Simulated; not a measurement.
System: rock-salt LaN. Method: PBE-D3(BJ) (plane waves, PAW).

Settings: plane-wave cutoff 520 eV, 18×18×18 k mesh, Fermi–Dirac smearing 0.05 eV, scalar-relativistic PAW data made under PBE.

Computed at the level's own relaxed cell.

**Question.** Predict the lattice parameter a.

**Answer.** 
* **lattice parameter a**: 5.269 Å

Spin–orbit coupling is not included.

Static lattice: no zero-point or thermal effects.

Computing time: around 30 core-seconds (rough).

The program is a quantum-chemistry and plane-wave code.
